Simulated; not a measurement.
Method: PBE (plane waves to 420 eV, PAW).

Host crystal: monolayer 1H MoS2, with a band gap (PBE, scalar-relativistic without spin-orbit coupling).

Planar average of the electrostatic potential across the slab, in eV from the Fermi level, for Cu on monolayer 1H MoS2, one in a 3x3 cell, started at the site 'bridge S-S (span 3.2 Å)':

| z (Å) | V (eV) |
|---|---|
| 5.34 | 4.42 |
| 5.62 | 4.42 |
| 5.91 | 4.42 |
| 6.19 | 4.42 |
| 6.47 | 4.41 |
| 6.75 | 4.41 |
| 7.03 | 4.40 |
| 7.31 | 4.39 |
| 7.59 | 4.34 |
| 7.88 | 4.25 |
| 8.16 | 4.01 |
| 8.44 | 3.43 |
| 8.72 | 2.00 |
| 9.00 | -1.57 |
| 9.28 | -6.40 |
| 9.56 | -8.72 |
| 9.84 | -9.26 |
| 10.12 | -8.52 |
| 10.41 | -7.74 |
| 10.69 | -11.72 |
| 10.97 | -17.39 |
| 11.25 | -19.83 |
| 11.53 | -17.40 |
| 11.81 | -11.71 |
| 12.09 | -7.59 |
| 12.38 | -8.38 |
| 12.66 | -9.32 |
| 12.94 | -8.96 |
| 13.22 | -6.99 |
| 13.50 | -2.76 |
| 13.78 | 0.40 |
| 14.06 | 1.61 |
| 14.34 | 2.28 |
| 14.62 | 2.96 |
| 14.91 | 3.57 |
| 15.19 | 3.85 |
| 15.47 | 3.96 |
| 15.75 | 4.02 |
| 16.03 | 4.05 |
| 16.31 | 4.06 |
| 16.59 | 4.07 |
| 16.88 | 4.07 |
| 17.16 | 4.07 |
| 17.44 | 4.07 |
| 17.72 | 4.07 |
| 18.00 | 4.07 |
| 18.28 | 4.07 |
| 18.56 | 4.07 |

Model: 28-atom slab, 2x2x1 mesh, Fermi-Dirac 0.01 eV, dipole correction, 1 atoms held, the rest relaxed; held to the part of the start's symmetry that mesh and held atoms allow; spin-polarised, ending with about 0.5 μB a cell, a value that depends on the mesh; orders that need a larger cell were not tried, no spin-orbit, no U, no dispersion correction. The slab shows no gap over 0.04 eV on its mesh. At the end it is bonded to Mo + 3 S. In PBE it is, or lies within 0.03 eV of, the lowest of the starts that converged.

### Question
The surface cell has an area of 79.05 Å². What dipole along the normal does the step between the two vacuum levels imply?

### Answer
the top vacuum level lies 0.34 eV below the bottom one; p = −ε₀ A ΔV (ε₀ = 0.005526 e/(V·Å)) gives 0.15 e·Å a cell.
